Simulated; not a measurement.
Consider Se (space group P3_121, No. 152; a = 4.506 Å, c = 4.991 Å; made of chains). Axes: x lies along a and z along c of the hexagonal cell.

Level of theory: Kohn–Sham DFT with the r2SCAN functional, run with PAW and 500 eV plane waves, no SOC.

Strains are applied to the cell and any free atomic positions relax.

One change was made to it. Results:

The pressure (mean of the normal stresses, compression positive) goes from zero to -2.01 GPa; the band gap falls by 0.323 eV, from 1.33 eV to 1.00 eV; the smallest direct gap drops by 0.38 eV to 1.16 eV.

**Question.** Which change produced these results?
A) uniaxial strain ε_zz = +1.90 %
B) strain tensor (xx, yy, zz, yz, xz, xy) = (+0.72, +1.86, −0.16, +1.11, −0.88, −1.33) %
C) isotropic strain +4.95 %
D) isotropic strain −0.33 %
E) tensor shear ε_xy = −0.41 %

**Answer.** C, isotropic strain +4.95 %. For comparison, the band gap in two of the other runs: isotropic strain −0.33 % gives 1.34 eV; uniaxial strain ε_zz = +1.90 % gives 1.16 eV.

Whether these cells are dynamically stable was not tested. No dispersion term is included, though the crystal is made of layers, chains or molecules, so its spacings can come out too wide.
